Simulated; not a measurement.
Consider a 48-atom cell of (Zr,Si)O2 started in the monoclinic (baddeleyite) structure, site fractions Zr 0.812, Si 0.188, short-range order 0.00 in the first shell of the mixed sites (0 is random, a negative value favours unlike neighbours), space group P1 at the end. Its start:

```yaml
crystal:
  lattice:
    - [10.24181, -0.04300, -1.70950]
    - [-0.07013, 10.13140, -0.15091]
    - [0.00420, -0.07719, 5.40617]
  atoms:
    - { symbol: Si, position: [0.09343, 0.22756, 0.69481] }
    - { symbol: Zr, position: [0.14232, 0.73000, 0.70376] }
    - { symbol: Zr, position: [0.63891, 0.22441, 0.70712] }
    - { symbol: Zr, position: [0.63341, 0.71709, 0.72354] }
    - { symbol: Si, position: [0.40282, 0.27387, 0.29093] }
    - { symbol: Zr, position: [0.37124, 0.76124, 0.28760] }
    - { symbol: Zr, position: [0.84657, 0.28652, 0.28816] }
    - { symbol: Zr, position: [0.86345, 0.76788, 0.30415] }
    - { symbol: Zr, position: [0.34824, 0.45781, 0.74368] }
    - { symbol: Zr, position: [0.35722, 0.98623, 0.80712] }
    - { symbol: Zr, position: [0.85455, 0.49041, 0.80267] }
    - { symbol: Zr, position: [0.87341, 0.98370, 0.80676] }
    - { symbol: Zr, position: [0.14834, 0.04061, 0.25112] }
    - { symbol: Zr, position: [0.14154, 0.51151, 0.18432] }
    - { symbol: Zr, position: [0.64481, 0.01535, 0.20938] }
    - { symbol: Si, position: [0.61016, 0.50541, 0.16588] }
    - { symbol: O, position: [0.04073, 0.12076, 0.89019] }
    - { symbol: O, position: [0.03267, 0.59547, 0.85849] }
    - { symbol: O, position: [0.53574, 0.08103, 0.84076] }
    - { symbol: O, position: [0.52960, 0.56589, 0.87023] }
    - { symbol: O, position: [0.46560, 0.39008, 0.11571] }
    - { symbol: O, position: [0.47734, 0.89925, 0.14191] }
    - { symbol: O, position: [0.96260, 0.41541, 0.14617] }
    - { symbol: O, position: [0.97496, 0.92289, 0.15400] }
    - { symbol: O, position: [0.46086, 0.31752, 0.60570] }
    - { symbol: O, position: [0.46869, 0.82787, 0.64405] }
    - { symbol: O, position: [0.94635, 0.33494, 0.65614] }
    - { symbol: O, position: [0.98412, 0.85715, 0.63929] }
    - { symbol: O, position: [0.03015, 0.18291, 0.38959] }
    - { symbol: O, position: [0.03552, 0.65992, 0.35156] }
    - { symbol: O, position: [0.54477, 0.17371, 0.33108] }
    - { symbol: O, position: [0.54541, 0.62764, 0.34920] }
    - { symbol: O, position: [0.18604, 0.35669, 0.83422] }
    - { symbol: O, position: [0.22882, 0.87614, 0.98933] }
    - { symbol: O, position: [0.70715, 0.37826, 0.96512] }
    - { symbol: O, position: [0.73682, 0.86644, 0.98002] }
    - { symbol: O, position: [0.31210, 0.14157, 0.14791] }
    - { symbol: O, position: [0.27958, 0.61704, 0.00540] }
    - { symbol: O, position: [0.77638, 0.13131, 0.02662] }
    - { symbol: O, position: [0.74846, 0.61234, 0.08613] }
    - { symbol: O, position: [0.22817, 0.12390, 0.63036] }
    - { symbol: O, position: [0.27298, 0.61442, 0.51072] }
    - { symbol: O, position: [0.77825, 0.12757, 0.52650] }
    - { symbol: O, position: [0.80131, 0.65390, 0.60366] }
    - { symbol: O, position: [0.26765, 0.37015, 0.35236] }
    - { symbol: O, position: [0.23932, 0.88120, 0.47691] }
    - { symbol: O, position: [0.70487, 0.41542, 0.42599] }
    - { symbol: O, position: [0.72656, 0.88163, 0.48369] }
```

All values below come from PBE (plane waves to 420 eV, PAW). Scalar-relativistic, without spin–orbit coupling; PBE gaps are too small against experiment. Its k-point mesh 2×2×4, Fermi–Dirac width 0.01 eV.

### Question
Predict the alloy's volume, bond lengths and gap.

### Answer
* **volume per atom**: 11.54 Å³
* **O–Zr bonds**: 2.182 Å on average, from 1.988 to 2.672 (91)
* **O–Si bonds**: 1.798 Å on average, from 1.679 to 2.013 (16)
* **check of the structure type**: not passed: over a tenth of the atoms count other neighbours than the ideal type within 1.2 times their shortest bond (scaled by covalent radii), so no mixing enthalpy is given
* **PBE gap over the mesh and listed points off it**: 3.77 eV
